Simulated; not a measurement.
**Worked sum: energy of the reaction between neutral defects in AlN (wurtzite, P6₃mc)**

Consider the energy of the reaction between neutral defects in AlN (wurtzite, P6₃mc). Reaction: cell B + Al (fcc) → cell A. Negative: the products are lower in energy.

A: a supercell of 72 sites of AlN (wurtzite, P6₃mc) with one empty N site amid 4 Al; N off the lattice sites (4 Al at 1.84–2.08 Å and 1 Hf at 2.36 Å); Hf off the lattice sites (6 N at 2.21–2.55 Å and 5 Al at 2.42–2.61 Å); the closest two of these centres are 0.8 Å apart, the farthest 2.4 Å; spin state with PBE: run without spin.

B: a supercell of 72 sites of AlN (wurtzite, P6₃mc) with Hf on an Al site (4 N at 2.03–2.11 Å); an odd number of electrons; spin state with PBE: net moment 1.0 μB a cell.

The program with PAW potentials; structures come from PBE relaxations, nuclei static, no net charge. The program runs with its PAW set soft_1. Other levels take these structures. The lattices are those relaxed with PBE, so at other levels the solids can be strained, which adds to the spread. Larger cells are relaxed from a start prepared with the learned potential CHGNet, on a coarser mesh till forces fall under 0.03 eV/Å, which some starts already meet. A dispersion term (D3(BJ), or D4 for r2SCAN) was computed beside these levels and is taken off wherever the name lacks it. Space groups of crystals are read within 0.01 Å. Spin-orbit coupling is left out. No search over spin orders was made beyond those shown.

Total energies of the cells in eV, at zero smearing width. They compare only within one column; the weights balance every element.

```csv
cell,atoms,weight,r2SCAN,LDA
A: AlN:Hf_i + N_i + V_N,73,+1,-49147.41462,-47501.50089
B: AlN:Hf_Al,72,−1,-48616.09515,-46996.25409
Al (fcc),1,−1,-540.40807,-512.87114
```

r2SCAN: (-49147.41462) − (-48616.09515) − (-540.40807) = 9.089 eV.

LDA: (-47501.50089) − (-46996.25409) − (-512.87114) = 7.624 eV.

What follows from the r2SCAN value: Per mole of the reaction as written, 9.089 eV × 96.485 = 877.0 kJ.
